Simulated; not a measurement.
Take BaF2 in the fluorite structure (space group Fm-3m, No. 225) as the base.

```
BaF2
1.0
    0.00000     3.06871     3.06871
    3.06871     0.00000     3.06871
    3.06871     3.06871     0.00000
Ba F
1 2
Cartesian
  0.00000   0.00000   0.00000
  1.53435   1.53435   1.53435
  4.60306   4.60306   4.60306
```

The values are results of an electronic-structure code, PBEsol, PAW, cutoff 420 eV, spin-orbit coupling left out, not measurements.

Before the change:

- Electron mass: 0.481 mₑ (at Γ)
- Smallest direct gap: 6.95 eV

Modification: every lattice vector is stretched by 0.85 %, atoms relaxed at fixed cell.

Problem. Predict the mean gap deformation potential ΔEg/Δln V between the two cells, where Eg is the fundamental gap (indirect here, with the conduction band minimum at Γ), not the smallest direct gap.

Solution. The mean gap deformation potential ΔEg/Δln V comes out as -4.1 eV.

Problem. What does the calculation give for the electron mass after the change?

Solution. The electron mass becomes 0.485 mₑ (at Γ) (base: 0.481 mₑ (at Γ)).

Problem. What happens to the smallest direct gap?

Solution. The smallest direct gap drops by 0.123 eV (6.95 eV → 6.82 eV).

The base cell is relaxed; the changed cell carries an imposed strain. Masses are band curvatures over ±0.01 Å⁻¹ around the edge. Stability against distortions was not tested.
